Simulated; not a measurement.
Co on the Si site (Co_Si) in 4H silicon carbide (start: the Si(h) site; 256-site cell, 2×2×1 shifted sampling). Calculation: PBE, PAW (plane waves to 420 eV). Total energies of the localised charge states, counted from that of charge +1, and their image corrections (point charge with alignment); the host's valence-band maximum lies at 9.362 eV on the cells' energy zero and its gap is 2.22 eV.

```csv
charge,moment (μB),E − E(first) (eV),correction (eV)
+1,not spin-polarised,0.000,0.130
0,1.0,10.296,0.000
−1,2.0,20.827,0.102
−2,3.0,31.605,0.441
```

Q: Derive the transition levels above the valence-band maximum and say which of them are thermodynamic.

A: A level is the Fermi energy at which two charges have equal formation energy: ε(q/q′) = [E(q′) + corr(q′) − E(q) − corr(q)] / (q − q′) − E_VBM.
ε(+1/0) = [(10.296 + 0.000) − (0.000 + 0.130)] / 1 − 9.362 = 0.80 eV
ε(0/−1) = [(20.827 + 0.102) − (10.296 + 0.000)] / 1 − 9.362 = 1.27 eV
ε(−1/−2) = [(31.605 + 0.441) − (20.827 + 0.102)] / 1 − 9.362 = 1.75 eV
Thermodynamic levels at least 0.1 eV inside the gap: (+1/0) at 0.80 eV; (0/−1) at 1.27 eV; (−1/−2) at 1.75 eV. They hold to tenths of an eV in this cell. Charges with a result: +1, 0, −1, −2. Others weren't obtained, and one of them could lie lower, also by skipping a charge. Flagged in the runs: a host whose relaxation on this sampling wasn't shown to rest.
